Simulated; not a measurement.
Base system: KZnF$_{3}$ in the cubic perovskite structure (space group Pm-3m, No. 221; a = 4.052 Å). Axes: x, y, z lie along the cube axes.

The values are results of PBEsol (plane waves to 420 eV, PAW, no spin-orbit coupling), not measurements.

Base values:

```
Property     Value
--------  --------
Pressure  0.01 GPa
```

It is then changed as follows: a pure shear with ε_xy = ε_yx = 0.0167, atoms relaxed at fixed cell.

Problem. Predict the new energy relative to the base.

Solution. The energy goes up by 1.6 meV/atom.

Problem. Estimate the effect on the pressure.

Solution. The pressure (mean of the normal stresses, compression positive) hardly moves (0.01 GPa against 0.03 GPa).

The cells carry an imposed strain or load. No phonon test of stability was made. Many cubic perovskites are stable only at high temperature; tilts and polar distortions were not tested.

The program is a code for electronic structure.
